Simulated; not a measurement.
DFT, PBE, plane waves, the program's default PAW files: fcc Cu, atoms displaced (Cu32), 32 atoms. Basis and mesh were picked for this test and aren't claimed converged.

```json
{
  "cell": "7.23, 7.23, 7.23 Å; 90, 90, 90°",
  "distance_to_the_nearest_atom": "2.44 to 2.54 Å",
  "task": "single point",
  "k mesh": "3×3×3",
  "hamiltonian.xc": "pbe",
  "kind_of_files": "paw",
  "scf.occupations.method": "fermi_dirac",
  "scf.occupations.width": "0.1 eV",
  "scf.initial_density.chi_scale": "0",
  "scf.initial_density.normalization": "cell",
  "output.forces": "true",
  "memory maximum (--max-ram)": "200GiB",
  "accuracy": "medium (default)",
  "basis.precision": "auto (default)",
  "basis.xc_grid": "2 (default)",
  "scf.eigensolver.kind": "auto (default)",
  "scf.mixing.algorithm": "auto (default)",
  "scf.mixing.preconditioner": "auto (default)",
  "scf.convergence.dr2_threshold": "3.77933e-07 (default)",
  "scf.lower_state_search": "light (default)",
  "k-points after symmetry": "14",
  "bands_at_the_start": "336",
  "electrons": "608",
  "plane waves at Γ": "7249",
  "cutoff (eV)": "420",
  "FFT grid": "50×50×50",
  "symmetry_operations": "1"
}
```

Machine: one whole node, AMD EPYC (Zen 5), 96 cores on 1 socket, no SMT, 12 L3 cache groups.

Run on 32 threads, it takes 5.4 s from launch to exit:

```bash
OMP_NUM_THREADS=32 DFT_TIMINGS=1 dft run --backend cpu --threads 32 --max-ram 200GiB --events-out run.ndjson --runs-dir run.runs --progress --plain run.yaml
```

From its output:

```
precision: basis.precision auto
Crystal: 32 atoms, lattice volume = 377.933 Å³
Basis set: ecut = 420 eV, 7249 PW (Γ), exchange–correlation on 100×100×100 points (8 copies of the dense FFT grid, shifted against one another)
Bands: 336, of which v1, the nominal top of the filled ones, is band 304 counted from 1 (303 counted from 0)
Symmetry: 1 space group operations
k-points: 14 of 27 (time reversal used)
Initial density: superposition of atomic densities (chi_scale 0, normalization cell)
Initial wavefunctions: pseudopotential atomic-orbital guess
Eigensolver: davidson (14 slots)
Real-arithmetic eigensolve: used at k-points that are their own negatives
Memory: 12.39 GiB modelled of 181.82 GiB budget (scf loop, 7 %)
Memory: 2.28 GiB modelled of 181.82 GiB budget (cold-start seed, 1 %)
Memory: 3.26 GiB modelled of 181.82 GiB budget (energy derivatives, 2 %)
all-band conjugate gradients solve this SCF's bands
preconditioner: auto → Kerker
...
── phase timings ───────────────────────
phase                  total
diag                  4.577s
density               0.180s
forces                0.116s
complement_search     0.115s
potential             0.049s
mixing                0.047s
fermi                 0.003s
energy_assemble       0.003s
xc_out                0.002s
energy                0.002s
paw_out               0.001s
hubbard               0.000s
efg                   0.000s
work_function         0.000s
charged_cell          0.000s
Σ                     5.095s
```

Times are wall-clock medians of two to five runs, from launch to exit, with nothing else on the machine. Processes are pinned to neighbouring cores unless said otherwise. The times hold for this build (release build for x86-64 with AVX-512, one process with threads). Scratch files lie in a memory file system.

Q: Read the timing block: which change would cut the largest part, on the same cores and with the result kept within 1.0 meV/atom in energy, 10 meV/Å in forces (largest component)?

A: The largest part is band solves (diag), 85 % of the time from launch to exit. The iterations made 94340 applications of H to a band, on 14 k-points in 14 slots. One change that relieves it (others may too): going from scf.initial_density.chi_scale = 0, scf.initial_density.normalization = cell to scf.initial_density.chi_scale = not set, scf.initial_density.normalization = not set, the fastest among the values tried that keep the result: 5.4 s to 4.1 s (1.3× as fast). The largest move is in band solves (diag): 4.6 s to 3.4 s. The band solves carry the change: the iterations make 94340 against 67017 applications of H to a band, at 0.049 against 0.051 ms of diag time each. SCF iterations go from 10 to 6; applications of H to a band go from 94910 to 67587. These two results differ by: energy under 0.001 meV/atom, forces (largest component) 0.029 meV/Å. Others tried: scf.initial_density.chi_scale = 0.1, scf.initial_density.normalization = not set (5.4 s); scf.initial_density.chi_scale = not set, scf.initial_density.normalization = not set, kpoints.initial_grid = auto (5.7 s).

Keys are those of the program.
